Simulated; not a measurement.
# A self-consistent single point of Fe₂Ge (P6/mmm, 3 atoms in the cell) with the unnamed code

Level of theory: LDA (PW92), default PAW files made with PBE (plane waves; the unnamed code).

The input file:

Unnamed-code input:
```yaml
crystal:
  lattice:
    - [4.17612100, 0.00000000, 0.00000000]
    - [-2.08806000, 3.61662600, 0.00000000]
    - [0.00000000, 0.00000000, 2.63434900]
  atoms:
    - { symbol: Fe, position: [0.66666700, 0.33333300, 0.50000000], spin: 4.0 }
    - { symbol: Fe, position: [0.33333300, 0.66666700, 0.50000000], spin: 4.0 }
    - { symbol: Ge, position: [0.00000000, 0.00000000, 0.00000000] }
basis:
  ecutwfc: 30.9 Ry
kpoints:
  mp_grid: { grid: [9, 9, 12] }
hamiltonian:
  xc: lda
  pseudopotentials: { kind: paw }
magnetization:
  spin_polarized: true
scf:
  occupations: { method: fermi_dirac, width: 0.0073 Ry }
output:
  forces: true
  eigenvalues: true
  stress: true
```

Log, with long lists cut:

```
WARN the atoms were moved onto the symmetric positions of the space group found under crystal.symmetry.tolerance 1.0e-5 (fractional …
WARN dft: RAYON_NUM_THREADS=1 ignored (pool sized by the plan → 1); use --threads N
Pseudopotentials: kind: paw
Pseudopotential: Fe, paw, valence charge 16
Pseudopotential: Ge, paw, valence charge 14
Crystal: 3 atoms, lattice volume = 39.788 Å³
Basis set: ecut = 420.4159175005146 eV, 771 PW (Γ)
Bands: 33, of which v1, the nominal top of the filled ones, is band 23 counted from 1 (22 counted from 0)
Symmetry: 24 space group operations
Space group: P6/mmm (ITA 191), of the structure as read, at distance tolerance 3.4e-5 Å
Magnetic group: BNS 191.233 (UNI 1463), of the structure as read, at distance tolerance 3.4e-5 Å
k-points: 84 of 972
PAW frozen core: Fe, regenerated for the run's functional, and the local potential with it
PAW frozen core: Ge, regenerated for the run's functional, and the local potential with it
Initial density: superposition of atomic densities (chi_scale 0.1, normalization cell)
Starting moments: Σ|m| = 8 μB on 2 of 3 sites
Initial wavefunctions: pseudopotential atomic-orbital guess
Eigensolver: davidson
Functional: x = slater, c = lda
iter 1 solved again at ethr=1.95e-3 eV; its pass at ethr=3.10e-3 eV (dr2=8.96e-1 eV) is discarded
SCF iter   1: F=—  HF=-13053.878986 eV  |F-HF|=—  |Δ(HF+E_count)|=         —  Δρ=1.27e-1 (↑1.27e-1 ↓8.86e-2)  dr2=8.97e-1  dr2_m=4.04e0  M=5.126 μB ∫|m|=5.176 μB  β_m=0.30  ethr=1.95e-3  ⟨swp⟩=1.1  Hψ=26030  notcnv=0
Mixer restart at iter 1: flushing history
all-band conjugate gradients solve this SCF's bands
preconditioner: auto → none
SCF iter   2: F=—  HF=-13053.608071 eV  |F-HF|=—  |Δ(HF+E_count)|=   2.71e-1  Δρ=7.17e-2 (↑7.17e-2 ↓7.15e-2)  dr2=3.72e-1  dr2_m=1.79e0  M=5.127 μB ∫|m|=5.187 μB  β_m=0.56  ethr=1.95e-3  ⟨swp⟩=2.0  Hψ=7079  notcnv=0  defer=2
SCF iter   3: F=—  HF=-13055.345836 eV  |F-HF|=—  |Δ(HF+E_count)|=    1.74e0  Δρ=7.97e-2 (↑7.97e-2 ↓1.30e-2)  dr2=2.27e0  dr2_m=5.24e-1  M=4.719 μB ∫|m|=4.770 μB  β_m=0.43  ethr=8.08e-4  ⟨swp⟩=3.6  Hψ=13240  notcnv=0  defer=137
SCF iter   4: F=—  HF=-13054.699282 eV  |F-HF|=—  |Δ(HF+E_count)|=   6.47e-1  Δρ=8.20e-3 (↑2.99e-3 ↓8.20e-3)  dr2=2.27e-2  dr2_m=9.80e-3  M=4.776 μB ∫|m|=4.858 μB  β_m=0.50  ethr=8.08e-4  ⟨swp⟩=3.0  Hψ=12924  notcnv=0  defer=288
SCF iter   5: F=—  HF=-13054.723046 eV  |F-HF|=—  |Δ(HF+E_count)|=   2.38e-2  Δρ=2.75e-3 (↑1.66e-3 ↓2.75e-3)  dr2=4.15e-3  dr2_m=6.51e-4  M=4.725 μB ∫|m|=4.808 μB  β_m=0.75  ethr=4.94e-5  ⟨swp⟩=2.0  Hψ=8498  notcnv=0  defer=297
SCF iter   6: F=—  HF=-13054.722869 eV  |F-HF|=—  |Δ(HF+E_count)|=   1.77e-4  Δρ=1.24e-3 (↑1.24e-3 ↓7.30e-4)  dr2=1.21e-3  dr2_m=2.62e-5  M=4.691 μB ∫|m|=4.773 μB  β_m=0.72  ethr=9.01e-6  ⟨swp⟩=2.0  Hψ=7562  notcnv=0  defer=297
SCF iter   7: F=—  HF=-13054.722936 eV  |F-HF|=—  |Δ(HF+E_count)|=   6.71e-5  Δρ=3.38e-4 (↑3.38e-4 ↓1.70e-4)  dr2=9.23e-5  dr2_m=3.18e-6  M=4.697 μB ∫|m|=4.779 μB  β_m=0.80  ethr=2.64e-6  ⟨swp⟩=2.0  Hψ=6634  notcnv=0  defer=297
SCF iter   8: F=—  HF=-13054.722952 eV  |F-HF|=—  |Δ(HF+E_count)|=   1.55e-5  Δρ=1.03e-4 (↑1.03e-4 ↓2.09e-5)  dr2=2.84e-6  dr2_m=1.14e-6  M=4.698 μB ∫|m|=4.780 μB  β_m=0.76  ethr=2.01e-7  ⟨swp⟩=2.0  Hψ=6603  notcnv=0  defer=297
SCF iter   9: F=—  HF=-13054.722952 eV  |F-HF|=—  |Δ(HF+E_count)|=   7.76e-8  Δρ=1.55e-5 (↑1.55e-5 ↓5.79e-6)  dr2=1.46e-7  dr2_m=1.30e-8  M=4.698 μB ∫|m|=4.780 μB  β_m=0.74  ethr=6.18e-9  ⟨swp⟩=2.8  Hψ=9923  notcnv=0  defer=297
SCF iter  10: F=—  HF=-13054.722952 eV  |F-HF|=—  |Δ(HF+E_count)|=   5.28e-8  Δρ=2.47e-6 (↑1.74e-6 ↓2.47e-6)  dr2=2.99e-9  dr2_m=9.49e-10  M=4.698 μB ∫|m|=4.780 μB  β_m=0.87  ethr=3.18e-10  ⟨swp⟩=2.6  Hψ=8624  notcnv=0  defer=297
SCF iter  11: F=-13054.722952 eV  HF=-13054.722952 eV  |F-HF|=1.75e-9  |Δ(HF+E_count)|=   4.18e-9  Δρ=1.45e-6 (↑9.11e-7 ↓1.45e-6)  dr2=1.95e-9  dr2_m=3.03e-11  M=4.698 μB ∫|m|=4.780 μB  ethr=6.51e-12  ⟨swp⟩=6.0  Hψ=19934  notcnv=0
SCF 1 converged in 11 iterations: F = -13054.722952 eV  dr2 = 1.95e-9
SCF converged after 11 iterations
Magnetization: 4.6984 μB (25.3492 up, 20.6508 down)
Absolute magnetization: 4.7749 μB (∫|ρ↑−ρ↓|, with the PAW one-centre terms)
Spin contamination: 0.0707 ħ² per cell (⟨S²⟩ above its minimum at these occupations)
Per-site moments (μB) at R_I (Å): [(2.280449251980159, 0.9945722703506923), (2.2804492519801594, 0.9945722703506923), (-0.0029739892514179782, 1.0866689625000001)]
Free energy (F): -13054.722952 eV
Harris-Foulkes:  -13054.722952 eV  (|F-HF|=1.75e-9)
Internal energy: -13054.616119 eV  (E = F + TS)
E sigma→0 (E₀):  -13054.669536 eV
Entropy (-TS):   -0.106833 eV (-35.611 meV/atom)
Fermi energy:    16.091585 eV
--- Per-component energies (eV) ---
  E_band       = -550.552838
  E_kinetic    = 814.924216
  E_local      = -6430.937899  (includes V_loc(G=0)·N_el)
  E_nonlocal   = 874.429588
  E_hartree    = 2740.546397
  E_xc         = -308.079436
  E_vxc        = -366.590423  (∫ρ·V_xc dr)
  E_paw        = -4558.239718  (= ΣΔE_a)
  E_vpaw       = -923.469937  (= ΣTr[D̂ρ^β])
  E_aug_tail   = 0.002155  (compensation charges beyond the density's cutoff)
  E_ewald      = -6189.972820
  E_core_change = 2.711398  (= ΣΔE_core)
  E_smearing   = -0.106833  (= −TS)
  E_closure    = 0.000000  (closes the sum)
  Σ components = -13054.722952   (vs F -13054.722952, Δ=0.00e0)
--- Forces (eV/Å), atoms counted from 1 ---
  atom   1  Fe    -0.00000000    -0.00000000     0.00000000
   [... zero for the other atoms too ...]
  max |Σ_I F_I| component: 9.25e-18 eV/Å
--- Stress (GPa, compression-positive) ---
      -16.997001       0.000000       0.000000
        0.000000     -16.997001       0.000000
        0.000000       0.000000     -12.318827
  P = ⅓ Tr σ = -15.4376 GPa (-154.376 kbar)
  The stress holds the Pulay correction. Without it, at fixed plane waves, as pw.x and ABINIT print it: P = -15.5452 GPa
--- Band table (eV; the first three rows and the last of 168) ---
  k-point 0 ↑: bands = ["-71.3080", "-71.2401", "-37.8053", "-37.7877", "-37.7877", "-37.7561", "-37.5510", "-37.5510", "-9.1491", "-8.9319", "-8.9319", "-8.9288", "-8.9288", "3.5143", "11.5081", "11.5081", "12.2039", "13.2013", "13.4093", [...]
  k-point 1 ↑: bands = ["-71.3070", "-71.2391", "-37.8153", "-37.7866", "-37.7866", "-37.7653", "-37.5502", "-37.5502", "-9.1310", "-8.9391", "-8.9391", "-8.9281", "-8.9281", "3.6662", "11.5931", "11.5931", "12.2896", "13.3528", "13.3580", [...]
  k-point 2 ↑: bands = ["-71.3042", "-71.2365", "-37.8427", "-37.7905", "-37.7836", "-37.7836", "-37.5479", "-37.5479", "-9.0817", "-8.9586", "-8.9586", "-8.9260", "-8.9260", "4.1205", "11.8354", "11.8354", "12.4763", "13.1628", "13.1628", [...]
  k-point 83 ↓: bands = ["-68.7125", "-68.7125", "-35.4042", "-35.3462", "-35.3462", "-35.2468", "-35.2468", "-35.0878", "-9.0330", "-9.0330", "-8.9105", "-8.9105", "-8.8752", "9.0473", "10.8103", "12.7056", "12.7056", "14.6698", "14.6698", [...]
```

The run converged in 11 iterations.

The starting cell comes from a database of computed structures (which also holds hypothetical and non-ambient phases and stackings), without a prior relaxation at this level. Its lattice was rescaled by up to half a per cent. The magnetic order is the one reached from the typed start; others were not searched systematically. With a pressure of about -15 GPa the cell is away from its equilibrium volume at this level. The unnamed code's pressure includes its estimate of the finite-basis (Pulay) stress.
